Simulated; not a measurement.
## C: response to strain

The parent structure is C in the diamond structure (space group Fd-3m, No. 227; a = 3.572 Å). Axes: x, y, z lie along the cube axes.

Strains are applied to the cell and any free atomic positions relax; under biaxial strain the out-of-plane vector relaxes too.

Level of theory: PBE, PAW, 420 eV (scalar-relativistic without spin-orbit coupling).

Candidates:
(a) biaxial strain −3.00 %, plane normal [001], relaxed out of plane
(b) biaxial strain +3.00 %, plane normal [001], relaxed out of plane
(c) biaxial strain −0.50 %, plane normal [001], relaxed out of plane
(d) biaxial strain +1.50 %, plane normal [001], relaxed out of plane
(e) biaxial strain +0.50 %, plane normal [001], relaxed out of plane

Notes on the quantities. in-plane stress: mean in-plane stress (compression positive).

**Question.** Order them by in-plane stress, lowest first.

**Answer.** (b) biaxial strain +3.00 %, plane normal [001], relaxed out of plane (-30.7 GPa), (d) biaxial strain +1.50 %, plane normal [001], relaxed out of plane (-16.2 GPa), (e) biaxial strain +0.50 %, plane normal [001], relaxed out of plane (-5.6 GPa), (c) biaxial strain −0.50 %, plane normal [001], relaxed out of plane (+5.8 GPa), (a) biaxial strain −3.00 %, plane normal [001], relaxed out of plane (+38.5 GPa)

No phonon test of stability was made.
